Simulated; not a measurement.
Take SnSe in the GeS type structure (space group Pnma, No. 62; a = 11.2301 Å, b = 4.1117 Å, c = 4.2372 Å) as the base.

Structures relaxed with PBEsol-D3(BJ)/PAW, no SOC.

Base:

Simulated powder pattern, Cu Kα1, λ = 1.54056 Å (kinematic, ideal powder, no thermal factors, no anomalous dispersion; the 14 strongest lines at most, above 2 %, up to 2θ = 90°):

```
2θ (°)  I/Imax (%)    hkl
------  ----------  -----
26.33          8.0  (201)
30.26           12  (011)
31.32          100  (111)
31.85           49  (400)
38.83           48  (311)
42.64           14  (002)
44.01           22  (020)
44.51          7.6  (411)
51.06           24  (511)
54.19           12  (402)
55.34           20  (420)
62.94          8.4  (022)
72.28         10.0  (422)
72.98          8.4  (131)
```

It is then changed as follows: every Se is replaced by S; the structure is relaxed again.

**Question.** How do the reflections move or split?

**Answer.** 
Simulated powder pattern, Cu Kα1, λ = 1.54056 Å (kinematic, ideal powder, no thermal factors, no anomalous dispersion; the 14 strongest lines at most, above 2 %, up to 2θ = 90°):

```json
[
 {"2θ (°)": "23.10", "I/Imax (%)": "38", "hkl": "(101)"},
 {"2θ (°)": "27.14", "I/Imax (%)": "33", "hkl": "(201)"},
 {"2θ (°)": "27.84", "I/Imax (%)": "63", "hkl": "(210)"},
 {"2θ (°)": "31.36", "I/Imax (%)": "31", "hkl": "(011)"},
 {"2θ (°)": "32.44", "I/Imax (%)": "100", "hkl": "(111)"},
 {"2θ (°)": "32.81", "I/Imax (%)": "60", "hkl": "(400)"},
 {"2θ (°)": "40.17", "I/Imax (%)": "55", "hkl": "(311)"},
 {"2θ (°)": "44.83", "I/Imax (%)": "15", "hkl": "(102)"},
 {"2θ (°)": "45.86", "I/Imax (%)": "25", "hkl": "(020)"},
 {"2θ (°)": "46.02", "I/Imax (%)": "20", "hkl": "(411)"},
 {"2θ (°)": "50.71", "I/Imax (%)": "18", "hkl": "(112)"},
 {"2θ (°)": "50.99", "I/Imax (%)": "13", "hkl": "(302)"},
 {"2θ (°)": "52.79", "I/Imax (%)": "19", "hkl": "(511)"},
 {"2θ (°)": "57.53", "I/Imax (%)": "23", "hkl": "(420)"}
]
```

The indices refer to each structure's own conventional cell; one index is shown for lines that coincide.

Stability against distortions was not tested. The program warned that a D3 coordination switch lies within reach, so dispersion energies are less smooth here.
